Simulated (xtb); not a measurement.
xtb 6.7.1, GFN2-xTB: Fe(F)(fmdH)(NH3)2 ([NH3]->[Fe]1(<-[NH3])([F])[NH]C=[NH]->1), charge 0, multiplicity 5, 16 atoms. The geometry is a generated start, not checked to be a minimum at this level.

```
Property                                                                                                       Result
------------------------  -------------------------------------------------------------------------------------------
method                                                                                                       GFN2-xTB
--acc                                                                                                     1 (default)
--etemp (K)                                                                                             300 (default)
detailed input (--input)  none: ANC optimiser, Lindh (1995) Hessian, microcycle=20, maxdispl=1.0, hlow=0.01 (default)
basis functions                                                                                                    43
valence electrons                                                                                                  48
```

```xyz
16

Fe    -0.1738     0.8340    -0.3802
F     -0.3421     2.2859    -1.5685
C     -1.0125    -0.5788     1.8476
N     -1.3416     0.6349     1.4564
N     -0.1712    -1.2578     1.1278
H     -1.4545    -0.9938     2.7752
H     -2.0088     1.0998     2.0610
H      0.0381    -2.1815     1.4900
N      2.2494     0.9939     0.0421
H      2.4787     0.4664     0.8751
H      2.4916     1.9681     0.1847
H      2.7967     0.6388    -0.7324
N     -0.8042    -0.8130    -2.1109
H     -1.2698    -1.6007    -1.6770
H     -0.0253    -1.1562    -2.6584
H     -1.4506    -0.3401    -2.7326
```

Charge 0 and multiplicity 5 are set for this test and not shown to be the ground state. GFN-xTB has no spin term: --uhf 4 sets the occupations alone.

The structure is relaxed from this start with --opt LEVEL for the levels crude, sloppy, loose, lax, normal, tight, vtight, extreme, once each. Up to the end of the extreme run atoms move by at most 0.97 Å along an axis.

Question: Choose the cheapest level whose final energy lies within 5 meV of that of extreme.

Answer: normal: 50 cycles against 57, ending 0.18 meV above.

```
level    cycles  energy above the extreme run (meV)  gradient norm (eV/Å)
-------  ------  ----------------------------------  --------------------
crude         1                                  53                  0.15
sloppy        1                                  53                  0.15
loose         1                                  53                  0.15
lax           4                                  50                 0.098
normal       50                                0.18                 0.020
tight        54                               0.017                0.0090
vtight       57                          under 0.01                0.0019
extreme      57                                   —                0.0019
```
